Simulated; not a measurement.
A 113-atom cell of O interstitial in Ta2O5 (C2/c), charge −1, off equilibrium (a step of a relaxation). Method: PBE, PAW (plane waves to 420 eV). 2×2×2 shifted k-points, spin-polarised from a moment of 1 μB. The relaxation began from the geometry relaxed at the charge before, with small random moves. Other starts of this defect can end lower.

```
113
Lattice="12.923 0.000 0.163 0.000 9.852 0.000 -2.681 0.000 10.861" Properties=species:S:1:pos:R:3 pbc="T T T"
Ta     1.464     1.215     1.522
Ta     0.723     3.752     4.247
Ta     3.598     1.226     4.049
Ta     4.299     3.709     1.353
Ta     7.224     1.259     4.254
Ta     7.904     3.672     1.532
Ta    10.795     1.209     1.371
Ta    10.113     3.736     4.059
O     -0.334     0.539     1.339
O     -1.047     4.481     3.950
O     -0.104     2.687     5.597
O      0.773     2.648     2.745
O      2.025     0.214     3.181
O      2.486     4.645     0.772
O      3.318     2.167     2.076
O      2.632     2.807     4.794
O      5.025     0.277     0.155
O      4.337     4.704     2.904
O      5.422     1.895     4.153
O      6.113     3.014     1.444
O      7.277     0.250     2.705
O      6.587     4.676     5.418
O      8.932     2.128     0.782
O      8.244     2.802     3.494
O      9.108     0.338     4.851
O      9.767     4.579     2.110
O     10.774     2.213     2.924
O     11.460     2.708     0.210
Ta     0.179     1.232     6.859
Ta    -0.545     3.703     9.653
Ta     2.310     1.265     9.465
Ta     3.008     3.705     6.748
Ta     5.907     1.262     9.682
Ta     6.596     3.670     6.971
Ta     9.492     1.229     6.776
Ta     8.799     3.710     9.517
O     -1.639     0.577     6.743
O     -2.350     4.401     9.500
O     -1.199     2.258    10.831
O     -0.536     2.705     8.135
O      0.476     0.374     8.872
O      1.230     4.695     6.175
O      1.990     2.118     7.470
O      1.330     2.822    10.230
O      3.579     0.221     5.608
O      3.006     4.639     8.335
O      4.127     1.944     9.564
O      4.804     3.002     6.857
O      5.940     0.259     8.130
O      5.247     4.681    10.844
O      7.590     2.125     6.202
O      6.932     2.800     8.928
O      7.784     0.336    10.274
O      8.452     4.587     7.555
O      9.451     2.224     8.339
O     10.099     2.735     5.622
Ta     1.456     6.219     1.537
Ta     0.777     8.657     4.328
Ta     3.642     6.196     4.054
Ta     4.340     8.644     1.329
Ta     7.236     6.172     4.258
Ta     7.918     8.602     1.528
Ta    10.793     6.130     1.368
Ta    10.077     8.623     4.081
O     -0.324     5.498     1.351
O     -1.059     9.209     3.998
O      0.103     7.118     5.362
O      0.826     7.694     2.694
O      1.809     5.297     3.469
O      2.523     9.547     0.654
O      3.340     7.098     2.101
O      2.648     7.739     4.847
O      5.016     5.190     0.187
O      4.452     9.623     2.869
O      5.455     6.869     4.150
O      6.135     7.925     1.394
O      7.257     5.179     2.704
O      6.598     9.599     5.416
O      8.938     7.056     0.773
O      8.238     7.724     3.490
O      9.103     5.264     4.841
O      9.780     9.512     2.118
O     10.736     7.111     2.916
O     11.465     7.637     0.210
Ta     0.127     6.144     6.951
Ta    -0.526     8.666     9.643
Ta     2.322     6.165     9.488
Ta     3.046     8.556     6.836
Ta     5.921     6.176     9.683
Ta     6.635     8.615     6.978
Ta     9.467     6.135     6.805
Ta     8.795     8.642     9.525
O     -1.659     5.452     6.782
O     -2.330     9.319     9.474
O     -1.202     7.185    10.815
O     -0.519     7.634     8.092
O      0.482     5.272     8.886
O      1.092     9.210     6.559
O      2.039     6.995     7.535
O      1.329     7.728    10.208
O      3.710     5.185     5.600
O      3.056     9.607     8.353
O      4.130     6.850     9.567
O      4.855     7.894     6.886
O      5.934     5.173     8.134
O      5.256     9.610    10.841
O      7.612     7.050     6.217
O      6.949     7.728     8.937
O      7.775     5.257    10.267
O      8.468     9.519     7.554
O      9.458     7.141     8.352
O     10.113     7.619     5.639
O      0.832     0.682     5.083
```

Question: Which atoms (counted from 1) feel the largest forces, and how much energy is released by the end of this relaxation?

Answer: 
```json
[
 {"atom": "Ta58", "Fx": "-0.06", "Fy": "-0.22", "Fz": "-0.30", "size (eV/Å)": "0.38"},
 {"atom": "O113", "Fx": "-0.10", "Fy": "0.17", "Fz": "0.31", "size (eV/Å)": "0.36"},
 {"atom": "O98", "Fx": "0.04", "Fy": "0.19", "Fz": "-0.23", "size (eV/Å)": "0.30"},
 {"atom": "O11", "Fx": "0.08", "Fy": "-0.25", "Fz": "0.05", "size (eV/Å)": "0.26"},
 {"atom": "O13", "Fx": "-0.16", "Fy": "-0.06", "Fz": "0.17", "size (eV/Å)": "0.25"},
 {"atom": "Ta88", "Fx": "0.17", "Fy": "0.09", "Fz": "0.03", "size (eV/Å)": "0.19"}
]
```
Relaxation lowers the energy by 0.070 eV.
